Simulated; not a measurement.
Base system: ZrC in the rock salt structure (space group Fm-3m, No. 225; a = 4.669 Å; relaxed with 0.1 eV smearing).

Structures relaxed with Kohn–Sham DFT with the PBEsol functional, run with PAW and 420 eV plane waves, spin-orbit coupling left out.

Base:

Simulated powder pattern, Cu Kα, λ = 1.54184 Å (kinematic, ideal powder, no thermal factors, no anomalous dispersion; the 8 strongest lines at most, above 2 %, up to 2θ = 90°):

```
2θ (°)  I/Imax (%)    hkl
------  ----------  -----
33.24          100  (111)
38.56           79  (200)
55.68           51  (220)
66.41           42  (311)
69.77           17  (222)
82.67          8.1  (400)
```

The change: the cell is scaled by 1.0050 in all directions; the atoms relax in the strained cell.

Question: Predict the new powder pattern.

Answer: 
Simulated powder pattern, Cu Kα, λ = 1.54184 Å (kinematic, ideal powder, no thermal factors, no anomalous dispersion; the 8 strongest lines at most, above 2 %, up to 2θ = 90°):

```
2θ (°)  d (Å)  I/Imax (%)    hkl
------  -----  ----------  -----
33.07   2.709         100  (111)
38.37   2.346          79  (200)
55.38   1.659          52  (220)
66.03   1.415          42  (311)
69.38   1.355          17  (222)
82.17   1.173         8.1  (400)
```

The indices refer to the base's conventional cell; one index is shown for lines that coincide.

Whether these cells are dynamically stable was not tested. The final runs are not spin-polarised.
